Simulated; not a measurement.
## DMZ on Si(100)-2x1:H with two OH

The slab is Si(100) 2x1 dimer surface, one row of 4 dimers, 5 layers, bottom layer H-capped and fixed, every top atom capped by H; cell 7.7 x 15.3 Å; two neighbouring H replaced by OH; about 5 Å thick over the host's atoms, 24 atoms held; the lower dihydride is canted and the layers over it are shifted sideways by a few tenths of an Å, alike in all states. Calculation: PBE-D3(BJ) (plane waves to 420 eV, PAW). k mesh 2 x 1 x 1. The slab states were run without spin polarisation. No Hubbard U. Results hold for this slab, coverage and mesh. Electronic energies at 0 K: ends relaxed, saddle points by climbing-image NEB or a search from the band's top, no zero-point energy. The saddle order is not shown. The ends were relaxed from one prepared geometry each.

1. DMZ exchanges a ligand with a surface O-H group and alkane forms: the path is no single step: it dips on the way, to 0.00 eV against the start (images of the band, not relaxed states; only the highest image climbs, so other tops are lower bounds), and its highest point lies 0.62 eV over the start, 0.62 eV over the lowest state before it and 1.48 eV over the lowest state after it; reaction energy between the relaxed ends -0.86 eV. The reagent first adsorbs with -0.48 eV. Moving CH4 into the gas changes the energy by +0.18 eV.
2. DMZ, bound to one O-H group, takes the H of a neighbouring group, which it binds too: barrier 0.62 eV forward and 1.47 eV back, reaction energy -0.85 eV. Moving CH4 into the gas changes the energy by +0.17 eV.
3. The surface fragment of DMZ exchanges a second ligand with a neighbouring O-H group, starting from the surface left by an earlier step (DMZ exchanges a ligand with a surface O-H group and alkane forms), after CH4 has left: barrier 1.16 eV forward and 1.39 eV back, reaction energy -0.22 eV. Moving CH4 into the gas changes the energy by +0.18 eV.
4. H2O attacks the fragment of DMZ (once exchanged) and alkane forms, starting from the surface left by an earlier step (DMZ exchanges a ligand with a surface O-H group and alkane forms), after CH4 has left: the path is no single step: it dips on the way, to -0.27 eV against the start (images of the band, not relaxed states; only the highest image climbs, so other tops are lower bounds), and its highest point lies 1.08 eV over the start, 1.08 eV over the lowest state before it and 1.35 eV over the lowest state after it; reaction energy between the relaxed ends -0.11 eV (the top comes from a saddle search, the energies along the path from an unfinished band). Moving CH4 into the gas changes the energy by +0.19 eV.

A negative sign marks an exothermic change. Adsorption energies are against the free molecule and the surface state that the step starts from.

Here DMZ is dimethylzinc.
